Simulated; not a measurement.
# Sn: tensor shear ε_xy = +2.00 %

The reference is Sn in the diamond structure (space group Fd-3m, No. 227; a = 6.656 Å; relaxed with 0.1 eV smearing). Axes: x, y, z lie along the cube axes.

Now apply this change: a pure shear with ε_xy = ε_yx = 0.0200; the atoms relax in the strained cell.

Calculations: unnamed code, PBE, PAW, cutoff 420 eV, without spin-orbit coupling. Γ-centred 15×15×15 mesh, Fermi–Dirac width 0.1 eV.

The volume per atom stays essentially unchanged (36.86 Å³ against 36.85 Å³) and the shortest interatomic distance shrinks by 0.012 Å, from 2.882 Å to 2.870 Å. The energy increases by 4.6 meV/atom and the pressure (mean of the normal stresses, compression positive) remains 0.0 GPa. The band gap is still zero and the largest internal atomic displacement amounts to 0.022 Å. The stress (xx, yy, zz, yz, xz, xy; compression positive) comes out as (0.0, 0.0, 0.0, 0.0, 0.0, -1.0) GPa.

No phonon test of stability was made.
